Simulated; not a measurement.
Start of a relaxation of rock salt AgBr, (110) cell, strained to AgCl (held in plane at the lattice of AgCl):

```yaml
crystal:
  lattice:
    - [3.96817, 0.00000, 0.00000]
    - [0.00000, 5.61181, 0.00000]
    - [0.00000, 0.00000, 4.24474]
  atoms:
    - { symbol: Ag, position: [0.00000, 0.00000, 0.00000] }
    - { symbol: Br, position: [0.00000, 0.50000, 0.00000] }
    - { symbol: Ag, position: [0.50000, 0.50000, 0.50000] }
    - { symbol: Br, position: [0.50000, 0.00000, 0.50000] }
```

The numbers are results of PBE (plane waves to 420 eV, PAW), not measurements. Scalar-relativistic, without spin–orbit coupling. Its k-point mesh 8×6×7, Fermi–Dirac width 0.01 eV.

Held fixed: cell quantities a, b, angles; free forces relaxed under 0.01 eV/Å.

Problem. What does it relax into, and how much energy is released?

Solution. The energy falls by 0.014 eV, and the end has space group Immm, which the start had and the run cannot lower.

```yaml
crystal:
  lattice:
    - [3.96817, 0.00000, 0.00000]
    - [0.00000, 5.61181, 0.00000]
    - [0.00000, 0.00000, 4.37292]
  atoms:
    - { symbol: Ag, position: [0.00000, 0.00000, 0.00000] }
    - { symbol: Br, position: [0.00000, 0.50000, 0.00000] }
    - { symbol: Ag, position: [0.50000, 0.50000, 0.50000] }
    - { symbol: Br, position: [0.50000, 0.00000, 0.50000] }
```
